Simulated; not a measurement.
Consider VBiO$_{4}$ (space group I4_1/a, No. 88; a = 5.166 Å, c = 11.779 Å).

Structures relaxed with PBE (PAW; 420 eV plane waves; no spin-orbit coupling), earlier PAW set.

Base:

Simulated powder pattern, Co Kα, λ = 1.79026 Å (kinematic, ideal powder, no thermal factors, no anomalous dispersion; the 14 strongest lines at most, above 2 %, up to 2θ = 90°):

```csv
2θ (°),I/Imax (%),hkl
21.81,43,(101)
33.28,13,(103)
33.52,100,(112)
35.39,17,(004)
40.55,22,(200)
46.51,18,(121)
49.37,9.3,(105)
53.43,14,(213)
54.90,28,(204)
58.69,11,(220)
62.35,18,(116)
69.31,26,(312)
70.44,12,(224)
88.82,8.5,(208)
```

Now apply this change: a hydrostatic pressure of 22.5 GPa.

### Question
How do the reflections move or split?

### Answer

Simulated powder pattern, Co Kα, λ = 1.79026 Å (kinematic, ideal powder, no thermal factors, no anomalous dispersion; the 14 strongest lines at most, above 2 %, up to 2θ = 90°):

```tsv
2θ (°)	d (Å)	I/Imax (%)	hkl
22.74	4.540	45	(101)
35.07	2.971	100	(112)
35.11	2.968	14	(103)
37.66	2.774	16	(004)
42.18	2.488	21	(200)
48.45	2.182	18	(121)
52.43	2.027	8.5	(105)
56.01	1.907	13	(213)
57.81	1.852	29	(204)
61.18	1.759	12	(220)
66.31	1.637	17	(116)
69.46	1.571	4.5	(215)
72.51	1.514	26	(312)
74.11	1.485	12	(224)
```

The indices refer to the base's conventional cell; one index is shown for lines that coincide.

Load acts through the strain it causes; cell and atoms are relaxed under it. Stability against distortions was not tested. No other phases were tried under pressure. Seeded moments were not kept for the base. All final runs are without spin polarisation.
